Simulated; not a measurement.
Start from TaAs (space group I4_1md, No. 109).

```xyz
4
Lattice="-1.7210 1.7210 5.8561 1.7210 -1.7210 5.8561 1.7210 1.7210 -5.8561" Properties=species:S:1:pos:R:3 pbc="T T T"
Ta     0.0000     0.0000    11.7038
Ta     0.0000     1.7210     2.9196
As     0.0000     0.0000     4.8808
As     1.7210     0.0000     1.9527
```

The other end (x = 1) is TaN (space group I4_1md, No. 109; a hypothetical phase, not in the database extracts checked): 10.77 Å³/atom, gap 0.79 eV; this end may not be an ambient phase.

Level of theory: r2SCAN (PAW; 500 eV plane waves; no spin-orbit coupling).

Before the change:

The shortest interatomic distance comes out as 2.609 Å.

Perturbation: N replaces 66.7 % of the As, ordered in a cell of 12 atoms (starting symmetry Fdd2) and fully relaxed.

Tabulated Pauling electronegativity and covalent radius: As 2.18, 1.19 Å; N 3.04, 0.71 Å.

Starting cell:

```xyz
12
Lattice="-3.1237 3.1237 0.0000 -1.5618 1.5618 -5.3147 -6.2473 -3.1237 0.0000" Properties=species:S:1:pos:R:3 pbc="T T T"
Ta    -9.3710     0.0000    -0.0077
Ta    -6.2473     0.0000    -0.0077
Ta    -3.1237     0.0000    -0.0077
Ta    -7.8091     0.0000    -2.6650
Ta    -4.6855     0.0000    -2.6650
Ta    -4.6855     3.1237    -2.6650
As    -1.5618     1.5618    -0.8852
N     -4.6855    -1.5618    -0.8852
N     -4.6855     1.5618    -0.8852
N     -6.2473    -1.5618    -3.5425
As    -6.2473     1.5618    -3.5425
N     -3.1237     1.5618    -3.5425
```

Question: What happens to the shortest interatomic distance?

Answer: The shortest interatomic distance drops by 0.389 Å (2.609 Å → 2.220 Å).

These are small ordered cells, not random alloys; other orderings at the same x differ. Spin-orbit coupling, missing from the scalar runs, can matter with Ta. Whether these cells are dynamically stable was not tested. All final runs are without spin polarisation.
